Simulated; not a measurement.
# A computed series for LiF: response to strain

Take LiF in the rock salt structure (space group Fm-3m, No. 225; a = 4.068 Å) as the base. Axes: x, y, z lie along the cube axes.

Strains are applied to the cell and any free atomic positions relax; under biaxial strain the out-of-plane vector relaxes too.

Method: DFT with PBE, PAW potentials and a 420 eV plane-wave cutoff, no SOC.

Notes on the quantities. energy relative to the base: free energy F.

| biaxial strain, plane normal [001], relaxed out of plane (%) | energy relative to the base (meV/atom) |
|---|---|
| -3 | 6.2 |
| -2.5 | 4.2 |
| -2 | ? |
| -1.5 | 1.4 |
| -1 | 0.6 |
| -0.5 | 0.2 |
| 0 | 0.0 |

Q: Fit ΔE = Aε² + Bε³ (ε in %) to the rows shown and predict the withheld row.

A: Least squares on the printed values gives A = 0.570 and B = -0.040 meV/atom (largest residual 0.1 meV/atom); this predicts 2.6 meV/atom, and the run gives 2.6 meV/atom, in agreement.

No phonon test of stability was made.
